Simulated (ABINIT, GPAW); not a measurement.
**ABINIT against GPAW: the two-point bulk modulus of contact and wiring metals**

PBE single points on the same cell and mesh in two programs: GPAW (plane waves, GPAW PAW datasets PBE (gpaw-data 1.0.1)) and ABINIT (plane waves, PAW (JTH v2.0 PBE PAW)), each at the cutoffs shown, which weren't converged row by row, so neither column is a reference. The number in brackets is the space group.

Here x stands for two-point bulk modulus, GPAW and y for two-point bulk modulus, ABINIT.

```
crystal   two-point bulk modulus, GPAW (GPa)  two-point bulk modulus, ABINIT (GPa)  cell as run (Å³/atom)    k mesh          cutoffs  valence electrons
--------  ----------------------------------  ------------------------------------  ---------------------  --------  ---------------  -----------------
Cu (225)                               180.1                                 175.2                  11.79  16×16×16  850 eV / 816 eV            11 / 19
Ta (229)                               193.6                                     ?                  18.90  18×18×18  600 eV / 544 eV            13 / 13
V (229)                                196.3                                 192.8                  13.70  24×24×24  800 eV / 816 eV            13 / 13
Pd (225)                               236.3                                 230.8                  14.85  11×11×11  600 eV / 653 eV            16 / 18
Ir (225)                               301.9                                 310.1                  15.30  12×12×12  550 eV / 544 eV            15 / 15
Rh (225)                               344.9                                 335.4                  13.72  15×15×15  600 eV / 571 eV            15 / 17
Pt (225)                               349.4                                 362.6                  15.06  12×12×12  600 eV / 571 eV            16 / 10
```

The 6 complete rows are fitted with a straight line, y against x. With u = x - 268, the rows have u = -87.90, -71.70, -31.70, 33.90, 76.90, 81.40. Means: u 0.15000, y 267.82. About the means, the sum of products is 29039 and the sum of squares of u is 27561; the slope is their ratio. Least squares gives y = 267.66 + 1.05363·u. Residuals (row less fit): 0.15, 0.69, -3.46, 6.72, -13.28, 9.17; standard error 8.92 (degrees of freedom: 4). Full agreement would be y = x; this line has slope 1.054 and stands -0.3 GPa from it at x = 268.0.

**Question.** What does the fit predict for y at x = 193.6, and how far is the calculated value from it?

**Answer.** u = -74.40, so y = 267.66 + 1.05363 × (-74.40) = 189.3 GPa. The calculation gives 192.3 GPa, 3.0 GPa above the prediction (1.6 % of the range of y in the table). The row lies between fitted rows. From the scatter of the fitted rows alone, a prediction at this place has a standard error of 10.43 GPa, so the miss is 0.3 times that.

Copying x would have missed this row by 1.3. The cells are not relaxed at this level: typed lattice constants and structures from a database of calculations, some with the lattice rescaled by up to 2.5 %. The modulus is -ΔP/Δln V between the cell and a copy with its lattice scaled by 0.98 at fixed fractional positions; it lies above the value at zero pressure where the cells are compressed. Holding the positions changes nothing here, since symmetry fixes the atoms in these fcc and bcc metals. For Cu, Pd, Rh and Pt the two columns treat unlike numbers of electrons as valence, which can move such rows off the line. The rows, and the inner row withheld, were drawn at random from non-magnetic crystals of this class with sound runs on fine meshes; tables whose line scatters by over 5 % of the range, or whose columns agree throughout, aren't shown.
